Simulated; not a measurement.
Consider CuI in the zinc blende structure (space group F-43m, No. 216; a = 5.939 Å).

All numbers come from PBEsol, PAW, 420 eV (spin-orbit coupling left out).

One change was made to it. Results:

```json
[
 {"quantity": "density", "base": "6.04 g/cm³", "after": "6.55 g/cm³"},
 {"quantity": "shortest interatomic distance", "base": "2.572 Å", "after": "2.505 Å"},
 {"quantity": "band gap", "base": "1.17 eV", "after": "zero"}
]
```

### Question
Which of these changes matches the shifts?
A. Cu → B
B. I → Sb
C. I → Te

### Answer
C, I → Te. For comparison, the density in the other runs: I → Sb gives 6.44 g/cm³; Cu → B gives 3.89 g/cm³.

Spin-orbit coupling, missing from the scalar runs, can matter with I. Stability against distortions was not tested. As relaxed here, CuTe, CuSb and BI are hypothetical phases, not in the database extracts checked. The final runs are not spin-polarised. An odd electron count without spin: CuTe. The zero or small gap of BI can change with the level of theory.
